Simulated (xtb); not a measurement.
xtb 6.7.1, GFN2-xTB: Mg(nacnac)2(OH2)2, 51 atoms. The geometry is a generated start, not checked to be a minimum at this level.

```yaml
run_flags: --grad
method: GFN2-xTB
"--acc": 1 (default)
"--etemp (K)": 300 (default)
basis_functions: 120
valence_electrons: 120
```

One run each on 1 thread. Values of broydamp tried: 0.02, 0.05, 0.1, 0.2, 0.4 (default), 0.6, 0.8, 1.

Q: Which value of broydamp needs the fewest SCC iterations, and what happens away from it?

A: Fewest SCC iterations, within one of each other: 0.2 with 13, 0.4 (default) with 13, 0.6 with 13, 0.8 with 14. The count rises to 21 at 0.02. All converge to one solution.

```
broydamp       SCC iterations            end
-------------  --------------  -------------
0.02                       21  same solution
0.05                       18  same solution
0.1                        16  same solution
0.2                        13  same solution
0.4 (default)              13  same solution
0.6                        13  same solution
0.8                        14  same solution
1                          15  same solution
```
